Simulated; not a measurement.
## Slip on {110} along 1/2<110> across zinc blende crystals

These are PBE (plane waves to 420 eV, PAW) values and carry that method's errors.

Tilted periodic cells with one fault, atoms relaxed along the normal alone, height of the stack held; peaks read from 12 or 18 points a line.

Scalar-relativistic, no spin-orbit coupling.

```csv
material,highest fault energy (J/m²)
"InAs (zinc blende), cut in the gap of 2.19 Å",0.90
"GaP (zinc blende), cut in the gap of 1.95 Å",1.67
"GaN (zinc blende, the less common polytype), cut in the gap of 1.61 Å",2.87
"ZnS (zinc blende), cut in the gap of 1.92 Å",?
"InP (zinc blende), cut in the gap of 2.11 Å",1.12
"InSb (zinc blende), cut in the gap of 2.35 Å",?
"BP (zinc blende), cut in the gap of 1.61 Å",4.60
"SiC (zinc blende, 3C), cut in the gap of 1.55 Å",4.92
```

**Question.** What belongs in the gaps?

**Answer.** 
- ZnS (zinc blende), cut in the gap of 1.92 Å, highest fault energy (J/m²): 1.06
- InSb (zinc blende), cut in the gap of 2.35 Å, highest fault energy (J/m²): 0.69
